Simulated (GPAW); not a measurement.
# Worked example: self-consistent single point of CdTe (R3m, 2 atoms in the cell) in GPAW

Computed with PBE, GPAW PAW datasets PBE (gpaw-data 1.0.1) (plane waves; GPAW).

Input as run:

```python
from ase import Atoms
from ase.units import GPa
from gpaw import GPAW

atoms = Atoms(['Cd', 'Te'],
              cell=[[0.000000, 3.249720, 3.249720],
                    [3.249720, 0.000000, 3.249720],
                    [3.249720, 3.249720, 0.000000]],
              scaled_positions=[[0.004442, 0.004442, 0.004442],
                                [0.250000, 0.250000, 0.250000]],
              pbc=True)

calc = GPAW(mode={'name': 'pw', 'ecut': 600},
            xc='PBE',
            kpts={'size': (4, 4, 4), 'gamma': True},
            occupations={'name': 'fermi-dirac', 'width': 0.05},
            nbands=-6,
            convergence={'density': 1e-05, 'bands': -4},
            symmetry={'symmorphic': False, 'tolerance': 0.0005},
            maxiter=150,
            txt='-')

atoms.calc = calc

energy = atoms.get_potential_energy()
print('Energy (eV):', round(energy, 6))
forces = atoms.get_forces()
print('Forces (eV/Ang):')
print(forces.round(5))
stress = atoms.get_stress()
print('Stress (GPa, Voigt):', (stress / GPa).round(4))
```

Output, abridged:

```
Input parameters:
  convergence: {bands: -4,
                density: 1e-05}
  kpts: {gamma: True,
         size: (4, 4, 4)}
  maxiter: 150
  mode: {ecut: 600,
         name: pw}
  nbands: -6
  occupations: {name: fermi-dirac,
                width: 0.05}
  symmetry: {symmorphic: False,
             tolerance: 0.0005}
  xc: PBE

species:
  Cd:
    name: Cadmium
    Z: 48.0
    valence: 12
    core: 36
    charge: 0.0
    file: Cd.PBE.gz

    # Using partial waves for Cd as LCAO basis

  Te:
    name: Tellurium
    Z: 52.0
    valence: 6
    core: 46
    charge: 0.0
    file: Te.PBE.gz

    # Using partial waves for Te as LCAO basis

Reference energy: -336963.801770  # eV

Spin-paired calculation

Convergence criteria:
 Maximum [total energy] change in last 3 cyles: 0.0005 eV / valence electron
 Maximum integral of absolute [dens]ity change: 1e-05 electrons / valence electron
 Maximum integral of absolute [eigenst]ate change: 4e-08 eV^2 / valence electron
 Maximum number of scf [iter]ations: 150

Symmetries present (total): 6
Symmetries with fractional translations: 0
64 k-points: 4 x 4 x 4 Monkhorst-Pack grid + [1/8,1/8,1/8]
13 k-points in the irreducible part of the Brillouin zone
       k-points in crystal coordinates                weights
   0:     0.00000000    0.00000000    0.00000000          1/64
   1:     0.25000000    0.00000000   -0.25000000          6/64
   2:     0.25000000    0.00000000    0.00000000          6/64
   [... 7 lines left out ...]
          ...
  12:     0.50000000    0.50000000    0.50000000          1/64

Wave functions: Plane wave expansion
  Cutoff energy: 600.000 eV
  Number of coefficients (min, max): 2268, 2305
  Pulay-stress correction: 0.000000 eV/Ang^3 (de/decut=0.000000)

Occupation numbers: Fermi-Dirac:
  width: 0.0500  # eV

Eigensolver

Densities:
  Coarse grid: 27*27*27 grid
  Fine grid: 54*54*54 grid
  Total Charge: 0.000000

Density mixing:
  Method: separate
  Backend: pulay
  Linear mixing parameter: 0.05
  old densities: 5
  Damping of long wavelength oscillations: 50

Hamiltonian:
  XC and Coulomb potentials evaluated on a 54*54*54 grid
  External potential:
    NoExternalPotential

XC parameters: PBE with 2 nearest neighbor stencil

Number of atoms: 2
Number of atomic orbitals: 13
Number of bands in calculation: 15
Number of valence electrons: 18
Bands to converge: 11

Density initialized from atomic densities
  13 bands from LCAO basis set
  2 bands from random numbers

Atomic positions and initial magnetic moments

Positions:
   0 Cd     0.028871    0.028871    0.028871    ( 0.0000,  0.0000,  0.0000)
   1 Te     1.624860    1.624860    1.624860    ( 0.0000,  0.0000,  0.0000)

Unit cell:
           periodic     x           y           z      points  spacing
  1. axis:    yes    0.000000    3.249720    3.249720    27     0.1390
  2. axis:    yes    3.249720    0.000000    3.249720    27     0.1390
  3. axis:    yes    3.249720    3.249720    0.000000    27     0.1390

  Lengths:   4.595798   4.595798   4.595798
  Angles:   60.000000  60.000000  60.000000

Effective grid spacing dv^(1/3) = 0.1516

     iter     time        total  log10-change:
                         energy   eigst   dens
iter:   1 --:--:--    -5.221236   +0.32
iter:   2 --:--:--    -5.176588   -1.11  -1.24
iter:   3 --:--:--    -5.009202   -1.36  -1.27
iter:   4 --:--:--    -5.008579   -2.92  -1.63
iter:   5 --:--:--    -5.016805c  -2.13  -1.66
iter:   6 --:--:--    -4.996955   -3.06  -2.24
iter:   7 --:--:--    -4.994535   -3.57  -2.61
iter:   8 --:--:--    -4.994512c  -3.97  -2.79
iter:   9 --:--:--    -4.994553c  -5.40  -3.24
iter:  10 --:--:--    -4.994407c  -4.67  -3.26
iter:  11 --:--:--    -4.994408c  -6.22  -4.09
iter:  12 --:--:--    -4.994407c  -7.04  -4.28
iter:  13 --:--:--    -4.994407c  -8.03c -4.35
iter:  14 --:--:--    -4.994407c  -8.88c -4.53
iter:  15 --:--:--    -4.994407c  -8.76c -4.59
iter:  16 --:--:--    -4.994407c  -7.52c -4.66
iter:  17 --:--:--    -4.994407c  -9.70c -5.25c

Converged after 17 iterations.

Dipole moment: (-5.138829, -5.138829, -5.138829) |e|*Ang

Energy contributions relative to reference atoms: (reference = -336963.801770)

Kinetic:        +19.572181
Potential:      -17.843054
External:        +0.000000
XC:              -6.983677
Entropy (-ST):   -0.000031
Local:           +0.260158
SIC:             +0.000000
--------------------------
Free energy:     -4.994423
Extrapolated:    -4.994407

Showing only first 2 kpts
 Kpt  Band  Eigenvalues  Occupancy
  0     7      3.69206    1.99892
  0     8      3.69206    1.99892
  0     9      4.40397    0.00242
  0    10      8.23357    0.00000

  1     7      1.55093    2.00000
  1     8      2.84552    2.00000
  1     9      6.75239    0.00000
  1    10      8.83509    0.00000

Fermi level: 4.06810

Gap: 0.712 eV
Transition (v -> c):
  (s=0, k=0, n=8, [0.00, 0.00, 0.00]) -> (s=0, k=0, n=9, [0.00, 0.00, 0.00])
No difference between direct/indirect transitions
Energy (eV): -4.994407

Forces in eV/Ang:
  0 Cd   -0.14115   -0.14115   -0.14115
  1 Te    0.14132    0.14132    0.14132

Stress tensor:
    -0.012840    -0.002719    -0.002719
    -0.002719    -0.012840    -0.002719
    -0.002719    -0.002719    -0.012840
Stress (GPa, Voigt): [-2.0573 -2.0573 -2.0573 -0.4356 -0.4356 -0.4356]
```

The run converged in 17 iterations. GPAW prints stress with tension positive.

The starting cell has typed, rounded lattice constants, without a prior relaxation at this level. Its lattice was rescaled by up to half a per cent. One atom was moved a little off its site on purpose. Spin-orbit coupling is off.
